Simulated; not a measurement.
## PtAs2, response to strain

Base system: PtAs2 (space group Pa-3, No. 205; a = 6.058 Å). Axes: x, y, z lie along the cube axes.

Strains are applied to the cell and any free atomic positions relax; under biaxial strain the out-of-plane vector relaxes too.

Level of theory: PBE, PAW, 420 eV (no SOC), earlier PAW set.

Candidates:
(a) biaxial strain +2.88 %, plane normal [001], relaxed out of plane
(b) isotropic strain +5.96 %
(c) isotropic strain +1.32 %
(d) uniaxial strain ε_zz = +4.48 %

Notes on the quantities. energy relative to the base: free energy F.

Q: Order them by energy relative to the base, lowest first.

A: (c) isotropic strain +1.32 % (+12 meV/atom), (a) biaxial strain +2.88 %, plane normal [001], relaxed out of plane (+28 meV/atom), (d) uniaxial strain ε_zz = +4.48 % (+30 meV/atom), (b) isotropic strain +5.96 % (+195 meV/atom)

The mesh was chosen for an insulator and is coarse for the gapless case. Whether these cells are dynamically stable was not tested. All final runs are without spin polarisation.
